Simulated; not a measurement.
# BN, element substitutions

Start from BN in the h-BN type structure (space group P6_3/mmc, No. 194; a = 2.501 Å, c = 6.526 Å).

Each row replaces one element on all its sites; cell and atoms are relaxed.

Method: r2SCAN+rVV10, PAW, 500 eV (no spin-orbit coupling).

Task: Only one of these has no band gap. Which?
A. B → Ga
B. N → F
C. B → Ge
D. N → P

Result: C, B → Ge. Computed: N → F: 1.86 eV; B → Ge: zero; N → P: 0.84 eV; B → Ga: 1.90 eV

A substituted structure can be a hypothetical phase: it was relaxed in the symmetry of its start and not tested for stability.
